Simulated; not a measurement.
Point defects in LaB6

Base system: a 14-atom supercell of LaB6 (space group Pm-3m, No. 221) at its relaxed geometry.

```xyz
14
Lattice="4.1525 -4.1525 0.0000 0.0000 4.1525 -4.1525 0.0000 4.1525 4.1525" Properties=species:S:1:pos:R:3 pbc="T T T"
La     0.0000     0.0000     0.0000
La     0.0000     4.1525     0.0000
B      0.8305     2.0763     2.0763
B      0.8305     2.0763    -2.0763
B      3.3220     2.0763     2.0763
B      3.3220     2.0763    -2.0763
B      2.0763     2.0763     0.8305
B      2.0763     2.0763    -3.3220
B      2.0763     2.0763     3.3220
B      2.0763     2.0763    -0.8305
B      2.0763     0.8305     2.0763
B      2.0763     0.8305    -2.0763
B      2.0763     3.3220     2.0763
B      2.0763     3.3220    -2.0763
```

One neutral defect a cell, atoms relaxed at fixed cell.

Level of theory: r2SCAN, no spin-orbit coupling.

```csv
variant,pressure,largest displacement of a host atom from its site in the perfect cell
perfect supercell,0.0 GPa,–
Ba on a La site,6.6 GPa,0.01 Å
"La interstitial (started 2.08 Å from the nearest host atom), symmetric start",47.9 GPa,0.57 Å
"Li interstitial (started 1.80 Å from the nearest host atom), symmetric start",8.4 GPa,0.35 Å
B on a La site (antisite),2.9 GPa,0.40 Å
"Al on a B site, symmetric start",19.3 GPa,0.23 Å
```

The cell is small, so the values are those of an ordered compound at a high defect concentration; dilute-limit values will differ. Defects with a symmetric start kept at least the starting symmetry and may sit on a saddle; the others started slightly shaken. The Li interstitial left its starting site and moved to the midpoint between two neighbouring La atoms, the same site as that of the La interstitial. The antisite B did not stay at the centre of the La site: it moved far off it, up to the boron framework. The final runs are not spin-polarised. An odd electron count without spin: BaLaB12, LaB4 and LiLa2B12.
